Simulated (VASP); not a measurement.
# AgCl: stress against strain

AgCl (rock salt, Fm-3m, 21.917 Å³/atom and stress up to 0.22 GPa in the relaxed cell, cube axes along x, y and z) under an equal strain ε along x and y, with z held. PBE in VASP (plane waves, PAW), 480 eV, 10×10×10 Γ-centred mesh, Gaussian smearing 0.05 eV; ions are relaxed, or left where forces stay under 0.02 eV/Å, within the symmetry of each cell. Stress is positive for a compressed cell.

Here s stands for strain and y for stress xx.

| strain (%) | stress xx (GPa) |
|---|---|
| -3.00 | ? |
| -1.50 | 1.78 |
| -1.00 | 1.22 |
| -0.50 | 0.70 |
| 0.00 | 0.22 |
| 0.50 | -0.23 |
| 1.00 | -0.63 |
| 1.50 | -1.01 |

Problem. Using a straight line, estimate the missing y at s = -3.00 from the other rows, showing the fit.

Solution. Means: s 0, y 0.293. About the means, the sum of products is -6.5000 and the sum of squares of s is 7.0000; the slope is their ratio. Least squares gives y = 0.293 - 0.9286·s. Residuals (row less fit): 0.094, -0.002, -0.057, -0.073, -0.059, 0.006, 0.090; standard error 0.076 (degrees of freedom: 5). The slope gives the elastic constants C11 + C12 = 93 ± 3 GPa (± standard error of the fit, which holds the terms cut off). At the withheld row, y = 0.293 - 0.9286 × (-3.0) = 3.079 GPa. The calculation gives 3.77 GPa, 0.691 GPa above the prediction (14.5 % of the range of y in the table). The row lies outside the fitted rows, so this is an extrapolation. From the scatter of the fitted rows alone, a prediction at this place has a standard error of 0.119 GPa, so the miss is 5.8 times that.

A polynomial of degree 2 through the 12 other runs of the series gives 3.71 there, so most of the miss is curvature that the fit leaves out. Rows are the converged runs of the series near zero and its far end, less any whose ions stayed unrelaxed beside relaxed ones; series whose fitted rows scatter by over a few per cent of the range, as at a crossing or softening among them, aren't shown in this form. Most that stay on the fit to the last digits aren't either.
